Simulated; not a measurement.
Take BeS in the zinc blende structure (space group F-43m, No. 216; a = 4.8761 Å) as the base. Axes: x, y, z lie along the cube axes.

Calculations: PBE, scalar-relativistic without spin-orbit coupling.

Base values:

- Shortest interatomic distance = 2.111 Å
- Band gap = 3.15 eV

The change: biaxial strain −1.67 %, plane normal [111], relaxed out of plane (Cartesian); in-plane vectors clamped, the third vector and the atoms free.

Q: What does the calculation give for the out-of-plane strain after the change?

A: The out-of-plane strain amounts to +0.64 %.

Q: Predict the new shortest interatomic distance.

A: The shortest interatomic distance drops by 0.025 Å (2.111 Å → 2.086 Å).

Q: What does the calculation give for the energy relative to the base after the change?

A: The energy rises by 5.9 meV/atom.

Q: Estimate the effect on the band gap.

A: The band gap shrinks by 0.132 eV (3.15 eV → 3.01 eV).

Gaps are Kohn–Sham eigenvalue differences; semilocal functionals usually give less than the measured gap. Whether these cells are dynamically stable was not tested.
